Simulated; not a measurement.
Step by step: formation energy of GaAs (wurtzite, P6₃mc) from the elements

Consider the formation energy of GaAs (wurtzite, P6₃mc) from the elements. Reaction: Ga (Cmce) + As (R-3m) → GaAs (wurtzite). The sign is products less reactants. The value is per atom of the solid.

GaAs (wurtzite, P6₃mc), 4 atoms in the cell; this is a cell from a database of computed structures that this text hasn't matched to a measured one. Conventional cell: a = b = 4.000 Å, c = 6.598 Å, α = β = 90.00°, γ = 120.00°.

Setting: static, neutral cells (PAW) whose structures rest at the PBE+D3(BJ) level. The program runs with its PAW set soft_1. Other levels take these structures, unless marked own geometry.

Total energies of the cells in eV, at zero smearing width. They compare only within one column; the weights balance every element.

```json
[
 {"cell": "GaAs (wurtzite)", "atoms": "4", "weight": "+2", "PBE+D3(BJ)": "-17280.95475", "r2SCAN+D4 (own geometry)": "-17312.07481"},
 {"cell": "Ga (Cmce)", "atoms": "4", "weight": "−1", "PBE+D3(BJ)": "-15133.27205", "r2SCAN+D4 (own geometry)": "-15161.71721"},
 {"cell": "As (R-3m)", "atoms": "2", "weight": "−2", "PBE+D3(BJ)": "-9713.12219", "r2SCAN+D4 (own geometry)": "-9729.46228"}
]
```

PBE+D3(BJ): 2 × (-17280.95475) − (-15133.27205) − 2 × (-9713.12219) = -2.393 eV; dividing by 8 atoms gives -0.30 eV/atom.

r2SCAN+D4 (own geometry): 2 × (-17312.07481) − (-15161.71721) − 2 × (-9729.46228) = -3.508 eV; dividing by 8 atoms gives -0.44 eV/atom.

What follows from the PBE+D3(BJ) value: A formula unit of GaAs has 2 atoms, so it forms with -0.2991 × 2 = -0.598 eV, or -57.7 kJ/mol at 96.485 kJ/mol per eV.
